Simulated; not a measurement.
## K2Te, response to strain

Consider K2Te in the anti-fluorite structure (space group Fm-3m, No. 225; a = 8.091 Å). Axes: x, y, z lie along the cube axes.

Strains are applied to the cell and any free atomic positions relax; under biaxial strain the out-of-plane vector relaxes too.

Level of theory: PBEsol (PAW, without spin-orbit coupling).

Candidates:
(a) biaxial strain +1.67 %, plane normal [111], relaxed out of plane
(b) biaxial strain −1.25 %, plane normal [111], relaxed out of plane
(c) biaxial strain +2.50 %, plane normal [111], relaxed out of plane
(d) biaxial strain −1.67 %, plane normal [111], relaxed out of plane
(e) biaxial strain −0.42 %, plane normal [111], relaxed out of plane

Question: Order them by out-of-plane strain, lowest first.

Answer: (c) biaxial strain +2.50 %, plane normal [111], relaxed out of plane (-2.01 %), (a) biaxial strain +1.67 %, plane normal [111], relaxed out of plane (-1.35 %), (e) biaxial strain −0.42 %, plane normal [111], relaxed out of plane (+0.37 %), (b) biaxial strain −1.25 %, plane normal [111], relaxed out of plane (+1.07 %), (d) biaxial strain −1.67 %, plane normal [111], relaxed out of plane (+1.43 %)

Stability against distortions was not tested.
